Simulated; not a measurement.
Start of a relaxation of (GaAs)10/(InP)10 zinc blende (001) superlattice on InP:

```xyz
40
Lattice="4.2147 0.0000 0.0000 0.0000 4.2147 0.0000 0.0000 0.0000 57.7738" Properties=species:S:1:pos:R:3 pbc="T T T"
Ga     0.0000     0.0000     0.0000
As     2.1074     0.0000     1.3998
Ga     2.1074     2.1074     2.7995
As     0.0000     2.1074     4.1993
Ga     0.0000     0.0000     5.5990
As     2.1074     0.0000     6.9988
Ga     2.1074     2.1074     8.3985
As     0.0000     2.1074     9.7983
Ga     0.0000     0.0000    11.1980
As     2.1074     0.0000    12.5978
Ga     2.1074     2.1074    13.9975
As     0.0000     2.1074    15.3973
Ga     0.0000     0.0000    16.7970
As     2.1074     0.0000    18.1968
Ga     2.1074     2.1074    19.5965
As     0.0000     2.1074    20.9963
Ga     0.0000     0.0000    22.3960
As     2.1074     0.0000    23.7958
Ga     2.1074     2.1074    25.1955
As     0.0000     2.1074    26.5953
In     0.0000     0.0000    28.0396
P      2.1074     0.0000    29.5285
In     2.1074     2.1074    31.0175
P      0.0000     2.1074    32.5064
In     0.0000     0.0000    33.9954
P      2.1074     0.0000    35.4843
In     2.1074     2.1074    36.9732
P      0.0000     2.1074    38.4622
In     0.0000     0.0000    39.9511
P      2.1074     0.0000    41.4400
In     2.1074     2.1074    42.9290
P      0.0000     2.1074    44.4179
In     0.0000     0.0000    45.9069
P      2.1074     0.0000    47.3958
In     2.1074     2.1074    48.8847
P      0.0000     2.1074    50.3737
In     0.0000     0.0000    51.8626
P      2.1074     0.0000    53.3516
In     2.1074     2.1074    54.8405
P      0.0000     2.1074    56.3294
```

These are PBE (plane waves to 420 eV, PAW) values and carry that method's errors. Spin–orbit coupling is left out. Its k-point mesh 7×7×1, Fermi–Dirac width 0.01 eV.

Held fixed: cell quantities a, b, angles; free forces relaxed under 0.02 eV/Å.

Task: What does it relax into, and how much energy is released?

Result: The energy falls by 0.161 eV, and the end has space group Pmm2, which the start had and the run cannot lower.

```xyz
40
Lattice="4.2147 0.0000 0.0000 0.0000 4.2147 0.0000 0.0000 0.0000 57.5732" Properties=species:S:1:pos:R:3 pbc="T T T"
Ga     0.0000     0.0000    -0.0264
As     2.1074     0.0000     1.3607
Ga     2.1074     2.1074     2.7473
As     0.0000     2.1074     4.1384
Ga     0.0000     0.0000     5.5284
As     2.1074     0.0000     6.9184
Ga     2.1074     2.1074     8.3087
As     0.0000     2.1074     9.6986
Ga     0.0000     0.0000    11.0889
As     2.1074     0.0000    12.4785
Ga     2.1074     2.1074    13.8686
As     0.0000     2.1074    15.2579
Ga     0.0000     0.0000    16.6477
As     2.1074     0.0000    18.0368
Ga     2.1074     2.1074    19.4264
As     0.0000     2.1074    20.8152
Ga     0.0000     0.0000    22.2051
As     2.1074     0.0000    23.5936
Ga     2.1074     2.1074    24.9852
As     0.0000     2.1074    26.3610
In     0.0000     0.0000    27.9714
P      2.1074     0.0000    29.4617
In     2.1074     2.1074    30.9527
P      0.0000     2.1074    32.4410
In     0.0000     0.0000    33.9298
P      2.1074     0.0000    35.4181
In     2.1074     2.1074    36.9066
P      0.0000     2.1074    38.3949
In     0.0000     0.0000    39.8834
P      2.1074     0.0000    41.3719
In     2.1074     2.1074    42.8605
P      0.0000     2.1074    44.3492
In     0.0000     0.0000    45.8381
P      2.1074     0.0000    47.3269
In     2.1074     2.1074    48.8161
P      0.0000     2.1074    50.3052
In     0.0000     0.0000    51.7947
P      2.1074     0.0000    53.2840
In     2.1074     2.1074    54.7726
P      0.0000     2.1074    56.2731
```
